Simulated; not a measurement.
Starting geometry of a relaxation of a model of amorphous Hf₁₈O₃₉Y₂, as a machine-learned potential (CHGNet) left it. It is a model cell: composition and starting density were chosen by hand, and all elements were melted together.

```
CELL_PARAMETERS angstrom
      9.17614     0.00000     0.00000
      0.00000     9.17614     0.00000
      0.00000     0.00000     9.17614
ATOMIC_POSITIONS crystal
  Hf 0.00311 0.35192 0.93975
  Hf 0.25325 0.54047 0.23306
  Hf 0.88261 0.25234 0.62928
  Hf 0.71657 0.05602 0.35170
  Hf 0.52560 0.06634 0.66536
  Hf 0.46315 0.22501 0.21781
  Hf 0.48180 0.89285 0.03829
  Hf 0.42190 0.83448 0.40970
  Hf 0.01588 0.70456 0.00540
  Hf 0.61382 0.46151 0.41259
  Hf 0.36773 0.38400 0.88065
  Hf 0.64675 0.51828 0.05723
  Hf 0.19357 0.01124 0.84723
  Hf 0.13170 0.08661 0.19952
  Hf 0.08842 0.60593 0.61282
  Hf 0.42102 0.68532 0.71286
  Hf 0.08047 0.94886 0.52445
  Hf 0.85813 0.74678 0.29996
  O  0.66413 0.83512 0.35721
  O  0.18347 0.49909 0.01402
  O  0.95760 0.75347 0.50354
  O  0.28107 0.51068 0.70848
  O  0.74815 0.55940 0.26022
  O  0.48630 0.61965 0.50039
  O  0.67995 0.26625 0.28909
  O  0.76805 0.41362 0.55433
  O  0.36441 0.74563 0.21447
  O  0.47200 0.47659 0.21160
  O  0.00572 0.01400 0.73369
  O  0.49224 0.04874 0.40390
  O  0.34004 0.83490 0.87150
  O  0.51976 0.85593 0.62021
  O  0.84692 0.81270 0.08451
  O  0.52477 0.54557 0.84976
  O  0.22079 0.96131 0.35760
  O  0.83611 0.23947 0.84438
  O  0.59933 0.71972 0.04123
  O  0.72514 0.10138 0.57304
  O  0.28169 0.04879 0.64293
  O  0.44225 0.26267 0.72244
  O  0.52643 0.31421 0.01666
  O  0.45203 0.31599 0.43179
  O  0.59344 0.99900 0.86428
  O  0.93122 0.97751 0.32685
  O  0.04363 0.17771 0.49211
  O  0.87015 0.52381 0.98716
  O  0.23957 0.28055 0.24173
  O  0.08027 0.93920 0.02607
  O  0.02471 0.40805 0.71147
  O  0.62563 0.03734 0.14180
  O  0.06268 0.66658 0.21852
  O  0.33374 0.05904 0.09419
  O  0.19332 0.23024 0.88908
  O  0.96415 0.20326 0.09928
  O  0.24305 0.76984 0.56626
  O  0.17333 0.50012 0.43200
  O  0.05480 0.71898 0.79686
  Y  0.25490 0.29654 0.54733
  Y  0.81312 0.03505 0.97683
```

The numbers are results of PBE, scalar-relativistic without spin-orbit coupling (plane waves to 420 eV, PAW), not measurements. Sampling: the zone centre alone; Fermi-Dirac width 0.02 eV; no spin polarisation. The cell may change its shape at fixed volume.

Neighbours within Hf-Hf 3.34 Å, Hf-O 2.64 Å, Hf-Y 3.54 Å, O-O 1.58 Å, O-Y 2.82 Å, Y-Y 3.74 Å count as bonded. Two cations that share two anions don't count as bonded, nor two that share one unless they lie closer than Hf-Hf 3.25 Å, Hf-Y 3.45 Å, Y-Y 3.64 Å.

Task: What does the relaxation do?

Result: The energy falls by 27 meV/atom in 37 steps, and the largest force component goes from 0.47 to 0.022 eV/Å. Self-consistency was reached. Stress components of up to 3.5 GPa stay. Mean coordination at one set of cut-offs (metal atoms count anions alone where O, N, F or Cl are present): Hf 6.11 to 6.11, O 3.18 to 3.18, Y 7.00 to 7.00.

Task: How do the atoms move (Å, apart from the cell's own change and a common shift)?

Result: 
```
atom     dx     dy     dz
----  -----  -----  -----
O57   -0.54  -1.18   0.18
O42    0.40  -0.15   0.94
O44   -0.07  -0.09  -1.00
O37   -0.37   0.42   0.81
O40   -0.46  -0.55   0.62
O49    0.54  -0.68  -0.38
O45   -0.68  -0.47  -0.44
O55   -0.52  -0.14   0.69
Hf8    0.77  -0.18  -0.27
O46   -0.68  -0.36   0.29
O27   -0.31  -0.18   0.68
O33    0.10  -0.29  -0.63
O26    0.61   0.21   0.06
O34   -0.34   0.42   0.35
O53   -0.23   0.16   0.51
O19    0.51   0.20   0.17
Hf7    0.19   0.41  -0.28
Hf13   0.16   0.45  -0.20
Hf4    0.45   0.19  -0.14
Hf9    0.38   0.20  -0.27
Hf12  -0.36   0.21   0.27
Hf15  -0.33  -0.36  -0.08
O28   -0.05  -0.11   0.46
Hf1   -0.38   0.24   0.09
O32   -0.35   0.16  -0.24
O24    0.37   0.04   0.25
Hf10   0.24  -0.07   0.33
Hf18   0.12   0.01  -0.39
O21    0.14  -0.13  -0.36
O50    0.23   0.29  -0.15
O43    0.30  -0.03  -0.25
O39   -0.16   0.10  -0.34
O23   -0.18   0.19   0.23
O51   -0.07  -0.11  -0.32
O30    0.14  -0.03  -0.31
O48    0.14   0.12  -0.29
Hf3    0.16  -0.30  -0.01
O31    0.00   0.32  -0.09
O41   -0.18   0.25   0.12
O20    0.23   0.23   0.01
O47    0.17  -0.06   0.26
O35   -0.25   0.06  -0.16
O54   -0.06   0.24   0.16
Hf11  -0.25   0.08   0.08
Hf14   0.05   0.11  -0.24
O22    0.14  -0.13  -0.18
Hf5   -0.02   0.15  -0.20
O56   -0.23  -0.08  -0.04
O25    0.00   0.17   0.16
Hf16  -0.19   0.11  -0.06
Y59    0.21  -0.02   0.02
Y58    0.08   0.01  -0.20
Hf17   0.11  -0.16  -0.08
O52    0.17   0.09  -0.02
O29    0.06   0.06  -0.14
Hf6    0.12  -0.02   0.05
Hf2   -0.06  -0.03   0.08
O38   -0.04   0.03  -0.09
O36    0.05   0.00  -0.06
```
